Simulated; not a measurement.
Run on Ba₂CuBrO₂ (R-3m, 6 atoms in the cell): dielectric-response calculation.

Method: LDA (PW92), default PAW files made with PBE (plane waves).

```yaml
crystal:
  lattice:
    - [2.16142, 1.24790, 9.81788]
    - [-2.16142, 1.24790, 9.81788]
    - [0.00000, -2.49580, 9.81788]
  atoms:
    - { symbol: Ba, position: [0.25155, 0.25155, 0.25155] }
    - { symbol: Ba, position: [0.74845, 0.74845, 0.74845] }
    - { symbol: Cu, position: [0.50000, 0.50000, 0.50000] }
    - { symbol: Br, position: [0.00000, 0.00000, 0.00000] }
    - { symbol: O, position: [0.56118, 0.56118, 0.56118] }
    - { symbol: O, position: [0.43882, 0.43882, 0.43882] }
```

Reference input (self-consistent single point, DFT, LDA (PW92), plane waves, default PAW files made with PBE): basis.ecutwfc = 420 eV; kpoints.mp_grid.grid = 7 7 7; hamiltonian.xc = lda; hamiltonian.pseudopotentials = {kind: paw} (the program's default PAW files); scf.occupations.method = fixed. This run's input differs from it in these lines:

Input:
```diff
@@ -14,3 +14,3 @@
 basis:
-  ecutwfc: 420.0 eV
+  ecutwfc: 250.0 eV
 kpoints:
@@ -22,6 +22,3 @@
   occupations: { method: fixed }
-output:
-  forces: true
-  eigenvalues: true
-  stress: true
+dielectric: {}
```

Output, abridged:

```
SCF iter   1: F=—  HF=-21920.494146 eV  |F-HF|=—  |Δ(HF+E_count)|=         —  Δρ=4.16e-2  dr2=1.53e0  ethr=1.77e-3  ⟨swp⟩=5.1  Hψ=12671  notcnv=0  defer=381
all-band conjugate gradients solve this SCF's bands
preconditioner: auto → Resta (q_TF=auto, 2.306 Å⁻¹)
SCF iter   2: F=—  HF=-21920.127677 eV  |F-HF|=—  |Δ(HF+E_count)|=   3.66e-1  Δρ=4.27e-2  dr2=1.96e0  ethr=1.77e-3  ⟨swp⟩=2.6  Hψ=7564  notcnv=0  defer=340
   [... lines left out ...]
SCF iter   8: F=—  HF=-21919.808632 eV  |F-HF|=—  |Δ(HF+E_count)|=   4.45e-6  Δρ=4.80e-5  dr2=3.29e-6  ethr=8.83e-8  ⟨swp⟩=2.0  Hψ=3854  notcnv=0  defer=164
SCF iter   9: F=—  HF=-21919.808610 eV  |F-HF|=—  |Δ(HF+E_count)|=   2.20e-5  Δρ=1.78e-6  dr2=9.36e-9  ethr=5.68e-9  ⟨swp⟩=2.0  Hψ=4817  notcnv=0  defer=163
SCF iter  10: F=—  HF=-21919.808610 eV  |F-HF|=—  |Δ(HF+E_count)|=   1.23e-9  Δρ=6.31e-7  dr2=7.78e-10  ethr=1.61e-11  ⟨swp⟩=2.0  Hψ=5626  notcnv=0  defer=163
SCF iter  11: F=-21919.808610 eV  HF=-21919.808610 eV  |F-HF|=6.18e-11  |Δ(HF+E_count)|=  3.27e-11  Δρ=2.35e-7  dr2=7.33e-11  ethr=1.00e-12  ⟨swp⟩=10.9  Hψ=13908  notcnv=0
SCF 1 converged in 11 iterations: F = -21919.808610 eV  dr2 = 7.33e-11
DFPT response loops at Γ: preconditioner auto → Resta (q_TF=auto, 2.306 Å⁻¹)  ε∞=5.1 (no band partly filled) …
── the response to a field inside a basis, on 8×8×8 k-points: an SCF that follows is theirs, and a resumed run solves both again ──
Crystal: 6 atoms, lattice volume = 158.887 Å³
Bands: 30, of which v1, the nominal top of the filled ones, is band 29 counted from 1 (28 counted from 0)
k-points: 60 of 512
Initial density: handed on by an earlier stage of this run
Initial wavefunctions: pseudopotential atomic-orbital guess (no wavefunctions were taken with the density)
Eigensolver: Dense (60 Hₖ)
   [... lines left out ...]
Free energy (F): -21919.808610 eV
Fermi energy:    5.653867 eV
   [... lines left out ...]
        -0.00000    0.00000   -2.06015
    site 5:
        -1.88018    0.00000    0.00000
        -0.00000   -1.88018    0.00000
        -0.00000    0.00000   -2.06015
  Z* charge neutrality: 1.223e-1 e pre-enforcement
  solved inside a basis spanned on kpoints, on 8×8×8 k-points, its susceptibility summed on 12×12×12: ε∞ is read to err by 6.0e-2, Z* by 8.5e-2 e (field_mesh …
```

The run's two SCFs took 20 iterations in all, the first of them 11.

Summary of the result:
- Free energy E − TS (on the zero of these files) = -21919.8086 eV
- Top of the valence band (on the code's own zero) = 5.65 eV
- Gap on the k-point mesh = 2.29 eV
- ε∞, solved on 8×8×8 k-points with the susceptibility summed on 12×12×12 (xx, yy, zz) = 3.88, 3.88, 3.68
- Born charges from the same response (mean of the diagonal, e) = Ba 2.59, Ba 2.59, Cu 0.00 (-0.65 in the plane and 1.30 along the c axis, which cancel in the mean), Br -1.31, O -1.94, O -1.94

The starting cell comes from a database of computed structures (which also holds hypothetical and non-ambient phases and stackings), without a prior relaxation at this level. Its lattice was rescaled by up to half a per cent. The cutoff lies below the one recommended for these files.

Cost on one core of a shared machine: roughly 6 min.
